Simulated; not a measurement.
CdSe: response to strain

The reference is CdSe in the wurtzite structure (space group P6_3mc, No. 186).

```cif
data_Cd2Se2
_chemical_formula_sum 'Cd2 Se2'
_space_group_name_H-M_alt 'P 1'
_space_group_IT_number 1
_cell_length_a 4.30194
_cell_length_b 4.30194
_cell_length_c 7.02103
_cell_angle_alpha 90.000
_cell_angle_beta 90.000
_cell_angle_gamma 120.000
loop_
_space_group_symop_operation_xyz
  'x, y, z'
loop_
_atom_site_label
_atom_site_type_symbol
_atom_site_fract_x
_atom_site_fract_y
_atom_site_fract_z
_atom_site_occupancy
Cd1 Cd 0.33333 0.66667 0.00013 1
Cd2 Cd 0.66667 0.33333 0.50013 1
Se1 Se 0.33333 0.66667 0.37587 1
Se2 Se 0.66667 0.33333 0.87587 1
```

Strains are applied to the cell and any free atomic positions relax.

The values are results of PBEsol (plane waves to 420 eV, PAW, no SOC), not measurements.

```csv
case,width of the top valence band,electron mass,volume per atom,band gap
base,1.75 eV,0.055 mₑ (at Γ),28.13 Å³,0.54 eV
isotropic strain +0.60 %,[?],0.052 mₑ (at Γ),28.64 Å³,0.50 eV
isotropic strain +1.20 %,1.64 eV,0.049 mₑ (at Γ),29.16 Å³,[?]
isotropic strain +1.80 %,1.59 eV,0.046 mₑ (at Γ),29.68 Å³,[?]
isotropic strain +2.40 %,1.54 eV,0.044 mₑ (at Γ),30.21 Å³,[?]
isotropic strain +3.00 %,1.49 eV,0.041 mₑ (at Γ),30.74 Å³,0.36 eV
```

Task: Fill in the withheld entries from the trend.

Result: 
- isotropic strain +0.60 %, width of the top valence band: 1.69 eV
- isotropic strain +1.20 %, band gap: 0.46 eV
- isotropic strain +1.80 %, band gap: 0.43 eV
- isotropic strain +2.40 %, band gap: 0.39 eV

Masses are band curvatures over ±0.01 Å⁻¹ around the edge. No phonon test of stability was made.

The program is an electronic-structure code.
